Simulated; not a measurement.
## A computed series for Mg2Si: pressure series

Start from Mg2Si (space group Fm-3m, No. 225).

```xyz
3
Lattice="0.0000 3.1691 3.1691 3.1691 0.0000 3.1691 3.1691 3.1691 0.0000" Properties=species:S:1:pos:R:3 pbc="T T T"
Si     0.0000     0.0000     0.0000
Mg     1.5845     1.5845     1.5845
Mg     4.7536     4.7536     4.7536
```

Cell and atoms are relaxed at each pressure.

Method: r2SCAN, no spin-orbit coupling.

Notes on the quantities. enthalpy: H = E + PV relative to the base's energy.

```tsv
change	band gap	volume per atom	enthalpy
base	0.45 eV	21.22 Å³	–
pressure −2 GPa	0.49 eV	22.02 Å³	-0.27 eV/atom
pressure −1 GPa	0.47 eV	21.60 Å³	-0.13 eV/atom
pressure 3 GPa	0.39 eV	20.24 Å³	+0.39 eV/atom
pressure 7 GPa	0.32 eV	19.22 Å³	+0.88 eV/atom
pressure 15 GPa	0.20 eV	17.71 Å³	+1.80 eV/atom
pressure 30 GPa	zero	15.84 Å³	+3.36 eV/atom
pressure 50 GPa	zero	14.25 Å³	+5.23 eV/atom
pressure 75 GPa	zero	12.92 Å³	+7.35 eV/atom
pressure 100 GPa	zero	11.96 Å³	+9.29 eV/atom
```

The mesh was chosen for an insulator and is coarse for the gapless case. Load acts through the strain it causes; cell and atoms are relaxed under it. Whether these cells are dynamically stable was not tested. Competing high-pressure phases were not computed. The final runs are not spin-polarised. Gaps under 0.05 eV, about the width of the smearing, are given as zero. The zero or small gap of Mg2Si under pressure 15 GPa, Mg2Si under pressure 30 GPa and Mg2Si under pressure 50 GPa can change with the level of theory.
